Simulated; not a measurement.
Start from TiTe2 in the CdI2 type structure (space group P-3m1, No. 164; a = 3.697 Å, c = 6.384 Å; layered, stacked along the Cartesian z axis).

Method: PBE-D3(BJ), no spin-orbit coupling.

For the base:

```
Quantity           Result
---------------  --------
Volume per atom  25.19 Å³
Band gap             zero
```

Perturbation: the layers are restacked (one layer a cell, next layer shifted by a/√3 one way, start R-3m; a/√3 is a third of the long diagonal of a hexagonal layer's cell, and shifts in brackets are in units of the in-plane vectors) and relaxed.

Starting cell:

```yaml
crystal:
  lattice:
    - [-1.84866, -3.20197, 0.00000]
    - [-3.69732, 0.00000, 0.00000]
    - [-1.84866, -1.06732, -6.38398]
  atoms:
    - { symbol: Te, position: [0.33333, 0.33333, 0.00000] }
    - { symbol: Ti, position: [0.09037, 0.09037, 0.72890] }
    - { symbol: Te, position: [0.84740, 0.84740, 0.45779] }
```

Task: What does the calculation give for the gap between layers, energy relative to the base, volume per atom and band gap after the change?

Result: The gap between layers comes out as 3.21 Å; the energy grows by 0.03 eV/atom (to 0.01 eV only: unlike meshes or grids); the volume per atom increases by 0.91 Å³ (25.19 Å³ → 26.10 Å³); the band gap is still zero.

Stability against distortions was not tested. All final runs are without spin polarisation.
